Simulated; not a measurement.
Antifluorite K2O was calculated with r²SCAN (PAW).

Numerical settings: plane-wave cutoff 560 eV, 10×10×10 k mesh, Fermi–Dirac smearing 0.01 eV, scalar-relativistic PAW data made under PBE.

Equation-of-state points:

| V (Å³/atom) | E − E_lowest (meV/atom) | P (GPa) |
|---|---|---|
| 20.191 | 8.77 | 2.307 |
| 20.620 | 3.75 | 1.452 |
| 21.050 | 0.90 | 0.686 |
| 21.479 | 0.00 | 0.000 |
| 21.909 | 0.84 | -0.615 |
| 22.339 | 3.24 | -1.166 |
| 22.768 | 7.04 | -1.659 |

Estimate the bulk modulus from the pressures at 21.050 and 21.909 Å³/atom, and compare it with a fit to all energies.

B = −V dP/dV. Between V = 21.050 and 21.909 Å³/atom, dP/dV = (-0.615 − (0.686))/(21.909 − 21.050) = -1.51 GPa per Å³/atom; at the midpoint 21.480 Å³/atom this gives B ≈ 32.5 GPa. The third-order Birch–Murnaghan fit gives V0 = 21.479 Å³/atom, B0 = 32.4 GPa, B′ = 4.5, which lies within 1 % of that estimate.

Measured, for comparison: equilibrium volume per atom 22.26 Å³/atom (temperature not stated, no zero-point or thermal correction; as tabulated in Syrotyuk et al. (2015), arXiv:1510.06546). Computed (rounded) less measured: equilibrium volume per atom -3.5 %.

Computed values are for the static lattice.

The program is an electronic-structure code.
